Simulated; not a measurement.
The reference is HfO$_{2}$ in the CdI2 type structure (space group P-3m1, No. 164; a = 3.227 Å, c = 4.557 Å; a hypothetical phase, not in the database extracts checked; layered, stacked along the Cartesian z axis).

All numbers come from an electronic-structure code, r2SCAN+rVV10, PAW, cutoff 500 eV, spin-orbit coupling left out, earlier PAW set.

Carriers are added at fixed cell with a uniform background, the atoms relaxed inside it; all runs are without spin polarisation, so magnetism of the doped carriers was not tested; the Fermi–Dirac width is that of 300 K.

One change was made to it. Results:

```csv
quantity,base,after
Fermi level relative to the doped band's edge (positive inside the band; to 0.05 eV),–,+0.15 eV
gap between the host's bands,4.92 eV,4.94 eV
gap character,"indirect, K–Γ (71 % along) → K","indirect, K–Γ (71 % along) → M"
```

Problem. Name the change that was made.
A. holes 2.0×10^22 cm⁻³
B. electrons 3.0×10^21 cm⁻³
C. holes 1.5×10^21 cm⁻³
D. electrons 2.0×10^22 cm⁻³

Solution. B, electrons 3.0×10^21 cm⁻³. For comparison, the gap between the host's bands in the other runs: holes 2.0×10^22 cm⁻³ gives 5.70 eV; electrons 2.0×10^22 cm⁻³ gives 4.37 eV; holes 1.5×10^21 cm⁻³ gives 4.99 eV.

Charged cell with a jellium background: band edges are those of the host's band count, energies are not comparable with the neutral cell, and many-body gap narrowing is missing. Spin-orbit coupling, missing from the scalar runs, can matter with Hf. Whether these cells are dynamically stable was not tested.
